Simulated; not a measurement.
Structure of liquid or glassy (it is in mid-quench) Ag10Ge14Se32 (periodic cell): The frame is taken from the quench, at a set temperature of 870 K (mean kinetic temperature of the ramp that ends there 926 K), run with the CHGNet potential and a short-range wall. The volume is set by the preparation, not predicted. It is a model cell: composition and starting density were chosen by hand, and all elements were melted together. Levels lie close to the Fermi energy in this frame, and no moments were tried. The stretch lasted under a few ps.

```
CELL_PARAMETERS angstrom
     11.58249     0.00000     0.00000
      0.00000    11.58249     0.00000
      0.00000     0.00000    11.58249
ATOMIC_POSITIONS crystal
  Ag 0.95418 0.83891 0.55705
  Ag 0.89480 0.27473 0.77087
  Ag 0.40744 0.01972 0.00309
  Ag 0.28709 0.55646 0.20356
  Ag 0.62407 0.78336 0.19770
  Ag 0.09112 0.96038 0.21133
  Ag 0.32528 0.75398 0.70245
  Ag 0.17780 0.16193 0.41334
  Ag 0.31136 0.35841 0.33675
  Ag 0.77138 0.93600 0.32967
  Ge 0.77999 0.32285 0.48106
  Ge 0.61575 0.37216 0.90778
  Ge 0.59099 0.86379 0.65312
  Ge 0.80276 0.89889 0.77077
  Ge 0.09790 0.94304 0.98465
  Ge 0.58405 0.52084 0.25419
  Ge 0.10766 0.69923 0.37130
  Ge 0.39898 0.99238 0.26965
  Ge 0.89012 0.54218 0.82493
  Ge 0.81897 0.90226 0.12436
  Ge 0.40386 0.04748 0.61725
  Ge 0.17951 0.35944 0.70236
  Ge 0.04644 0.53410 0.11037
  Ge 0.36672 0.45795 0.02004
  Se 0.26319 0.83306 0.26104
  Se 0.05932 0.68184 0.92017
  Se 0.38625 0.39348 0.80597
  Se 0.91281 0.74958 0.32969
  Se 0.72844 0.82875 0.95640
  Se 0.97606 0.45230 0.65450
  Se 0.69446 0.19301 0.84142
  Se 0.31137 0.53263 0.61768
  Se 0.50574 0.60946 0.03620
  Se 0.81732 0.72436 0.66397
  Se 0.97742 0.22573 0.37867
  Se 0.13828 0.73570 0.58089
  Se 0.90580 0.40604 0.00958
  Se 0.25528 0.78101 0.92303
  Se 0.77234 0.55517 0.09016
  Se 0.24670 0.08135 0.77817
  Se 0.58698 0.00062 0.15373
  Se 0.15691 0.39475 0.99450
  Se 0.22832 0.10788 0.06990
  Se 0.83884 0.12590 0.49051
  Se 0.51490 0.30124 0.08059
  Se 0.68122 0.58681 0.44070
  Se 0.93076 0.06414 0.10588
  Se 0.54225 0.05673 0.79204
  Se 0.09623 0.12665 0.62871
  Se 0.64377 0.30004 0.31819
  Se 0.45528 0.86964 0.46935
  Se 0.97513 0.02587 0.83063
  Se 0.09121 0.48625 0.33046
  Se 0.39135 0.16560 0.42486
  Se 0.43402 0.56921 0.41315
  Se 0.53574 0.70324 0.75759
```

Method: PBE-D3(BJ), scalar-relativistic without spin-orbit coupling, PAW (unnamed code default set, large-core Se) (plane waves to 420 eV). Sampling: one k-point at (1/4, 1/4, 1/4); Fermi-Dirac width 0.1 eV; no spin polarisation. One k-point is coarse where levels lie close to the Fermi energy, as here: forces can move by some tenths of an eV/Å on a denser mesh.

Question: What static pressure (without the ions' kinetic part) does the frame have on this sampling and cutoff?

Answer: -10.1 kbar

Question: What forces act on the atoms?

Answer: 
```csv
atom,Fx,Fy,Fz
Ag1,0.00,1.01,-0.82
Ag2,0.06,-0.28,-0.28
Ag3,0.86,-0.09,-0.43
Ag4,0.08,0.60,0.49
Ag5,-0.33,-0.54,0.16
Ag6,0.20,-0.12,0.64
Ag7,0.11,0.02,0.17
Ag8,-0.01,-0.10,0.36
Ag9,-0.03,0.35,0.30
Ag10,-0.13,0.56,1.09
Ge11,-0.62,1.63,-0.54
Ge12,-0.39,0.81,-0.01
Ge13,0.69,0.21,-0.35
Ge14,0.03,0.58,0.29
Ge15,0.94,-0.32,-0.18
Ge16,0.98,-1.03,0.26
Ge17,0.94,0.29,0.43
Ge18,0.85,0.75,0.25
Ge19,0.18,0.88,-0.21
Ge20,-0.36,-0.70,-0.56
Ge21,-0.49,0.01,-0.05
Ge22,-0.22,0.16,-0.03
Ge23,-0.03,0.63,-0.46
Ge24,0.16,-1.29,-0.54
Se25,-1.02,-1.25,0.28
Se26,0.11,0.71,0.28
Se27,0.86,0.43,0.02
Se28,-0.38,0.09,-0.13
Se29,0.06,-0.20,-0.25
Se30,0.13,-0.41,0.20
Se31,0.63,-0.15,-0.07
Se32,0.04,-0.67,0.40
Se33,0.15,0.98,0.38
Se34,-0.64,-0.92,0.15
Se35,-0.50,0.44,-0.56
Se36,0.53,-0.61,-0.32
Se37,-0.64,-0.78,0.54
Se38,-0.52,-0.34,-0.25
Se39,-0.50,-0.14,0.14
Se40,-0.03,0.15,-1.10
Se41,-0.36,0.04,0.38
Se42,0.45,-0.31,0.18
Se43,-0.53,0.19,-0.30
Se44,0.17,-2.26,0.06
Se45,-0.86,0.17,-0.16
Se46,-0.55,0.74,-0.46
Se47,-0.06,1.08,0.29
Se48,-0.60,-0.38,0.17
Se49,0.24,-0.30,0.67
Se50,0.03,0.33,-0.17
Se51,-0.03,0.06,0.45
Se52,-0.51,0.06,-0.75
Se53,0.74,-0.35,0.01
Se54,0.27,0.24,-0.14
Se55,0.21,-0.54,-0.27
Se56,-0.36,-0.12,0.32
```
(forces in eV/Å)
